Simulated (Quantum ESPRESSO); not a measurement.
## Short convergence ladders for MoSe2 (R3m, 3 atoms in the cell)

```xyz
3
Lattice="1.6518 0.9536 6.8255 -1.6518 0.9536 6.8255 0.0000 -1.9073 6.8255" Properties=species:S:1:pos:R:3 pbc="T T T"
Mo     0.0000     0.0000    13.7029
Se     0.0000     0.0000     8.4741
Se     0.0000     0.0000     5.1818
```

Base method: PBEsol, GBRV 1.5 ultrasoft (PBESOL) pseudopotentials (plane waves; Quantum ESPRESSO).

Base settings: ecutwfc = 40 Ry; ecutrho = 320 Ry; occupations = smearing; smearing = fermi-dirac; degauss = 0.00147 Ry; potentials = {Mo: mo_pbesol_v1.uspp.F.UPF, Se: se_pbesol_v1.uspp.F.UPF}; K_POINTS = automatic 4 4 4 0 0 0; conv_thr = 1e-09 Ry.

The count of work is k-points × plane waves × bands × iterations; it is no time. Core times come from one kind of shared machine, to one figure; runs under 30 s give none.

**The k-point mesh**

Only quantities that move along the ladder and can be compared are tabulated.

```tsv
K_POINTS	free energy less the last step's (meV/atom)	pressure (GPa)	largest difference of a force vector from the last step's (eV/Å)	count of work / last	core time / last (rough)
automatic 2 2 2 0 0 0	298.64	0.79	0.415	0.0069	–
automatic 4 4 4 0 0 0	-19.38	-1.42	0.026	0.022	0.04
automatic 5 5 5 0 0 0	0.19	-1.10	0.004	0.033	0.03
automatic 7 7 7 0 0 0	0.02	-1.13	0.000	0.076	0.08
automatic 9 9 9 0 0 0	0.03	-1.13	0.000	0.15	0.1
automatic 11 11 11 0 0 0	0.00	-1.13	0.000	0.25	0.2
automatic 14 14 14 0 0 0	0.00	-1.13	0.000	0.50	0.4
automatic 15 15 15 0 0 0	0.00	-1.13	0.000	0.59	0.5
automatic 18 18 18 0 0 0	0.00	-1.13	0.000	1.0	1
```

Coarsest K_POINTS that holds the free energy within 0.5 meV/atom of the last step, with all finer ones: automatic 5 5 5 0 0 0, at 0.033 of the last step's count of work and about 0.03 of the last step's time; the step before is off by 19 meV/atom.

Coarsest K_POINTS that holds the forces within 0.005 eV/Å of the last step, with all finer ones: automatic 5 5 5 0 0 0, at 0.033 of the last step's count of work and about 0.03 of the last step's time; the step before is off by 0.026 eV/Å.

Coarsest K_POINTS that holds the pressure within 0.5 GPa of the last step, with all finer ones: automatic 4 4 4 0 0 0, at 0.022 of the last step's count of work and about 0.04 of the last step's time; the step before is off by 1.9 GPa.

**Shifted k-point meshes**

Only quantities that move along the ladder and can be compared are tabulated.

| K_POINTS | free energy less the last step's (meV/atom) | pressure (GPa) | largest difference of a force vector from the last step's (eV/Å) | count of work / last | core time / last (rough) |
|---|---|---|---|---|---|
| automatic 2 2 2 1 1 1 | 296.61 | 0.79 | 0.439 | 0.011 | – |
| automatic 4 4 4 1 1 1 | -19.37 | -1.42 | 0.026 | 0.055 | 0.1 |
| automatic 6 6 6 1 1 1 | 0.23 | -1.13 | 0.006 | 0.15 | 0.2 |
| automatic 8 8 8 1 1 1 | 0.11 | -1.13 | 0.000 | 0.33 | 0.3 |
| automatic 10 10 10 1 1 1 | -0.01 | -1.13 | 0.000 | 0.61 | 0.5 |
| automatic 12 12 12 1 1 1 | 0.00 | -1.13 | 0.000 | 1.0 | 1 |

Coarsest K_POINTS that holds the pressure within 0.05 GPa of the last step, with all finer ones: automatic 6 6 6 1 1 1, at 0.15 of the last step's count of work and about 0.2 of the last step's time; the step before is off by 0.29 GPa.

Coarsest K_POINTS that holds the free energy within 1 meV/atom of the last step, with all finer ones: automatic 6 6 6 1 1 1, at 0.15 of the last step's count of work and about 0.2 of the last step's time; the step before is off by 19 meV/atom.

Coarsest K_POINTS that holds the forces within 0.01 eV/Å of the last step, with all finer ones: automatic 6 6 6 1 1 1, at 0.15 of the last step's count of work and about 0.2 of the last step's time; the step before is off by 0.026 eV/Å.

On the base run: the starting cell comes from a database of computed structures (which also holds hypothetical and non-ambient phases and stackings), without a prior relaxation at this level. Its lattice was rescaled by up to half a per cent. One atom was moved a little off its site on purpose. Spin polarisation is off. In the base run, forces exceed 1 eV/Å.
